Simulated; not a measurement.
Consider GaSb in the zinc blende structure (space group F-43m, No. 216; a = 6.213 Å). Axes: x, y, z lie along the cube axes.

Calculations: Kohn–Sham DFT with the PBE functional, run with PAW and 420 eV plane waves, spin-orbit coupling left out.

Base values:

The shortest interatomic distance comes out as 2.690 Å. The pressure comes out as 0.0 GPa and the band gap is zero.

Modification: biaxial strain +1.67 %, plane normal [111], relaxed out of plane (Cartesian); in-plane vectors clamped, the third vector and the atoms free.

### Question
Predict the new energy relative to the base.

### Answer
The energy goes up by 5.2 meV/atom.

### Question
What does the calculation give for the shortest interatomic distance after the change?

### Answer
The shortest interatomic distance grows by 0.004 Å, from 2.690 Å to 2.694 Å.

### Question
What happens to the pressure?

### Answer
The pressure (mean of the normal stresses, compression positive) goes from zero to -1.1 GPa.

### Question
Estimate the effect on the band gap.

### Answer
The band gap remains zero.

Spin-orbit coupling, missing from the scalar runs, can matter with Sb. Stability against distortions was not tested. All final runs are without spin polarisation. Gaps under 0.05 eV, about the width of the smearing, are given as zero. A zero or small gap of GaSb can be the functional's error rather than a property of the material.
